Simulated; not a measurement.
Take Ti$_{3}$Al (space group P6_3/mmc, No. 194; a = 5.755 Å, c = 4.655 Å) as the base. Axes: x lies along a and z along c of the hexagonal cell.

The values are results of DFT with PBE, PAW potentials and a 420 eV plane-wave cutoff, no SOC, earlier PAW set, not measurements.

Before the change:

```
Item       Result
--------  -------
Pressure  0.0 GPa
Band gap     zero
```

One thing is altered: the cell is compressed by 0.43 % along x with no lateral relaxation; the atoms relax in the strained cell.

Q: Predict the new pressure, energy relative to the base and band gap.

A: The pressure (mean of the normal stresses, compression positive) goes from zero to 0.5 GPa; the energy is nearly the same; the band gap is still zero.

Stability against distortions was not tested. The final runs are not spin-polarised.
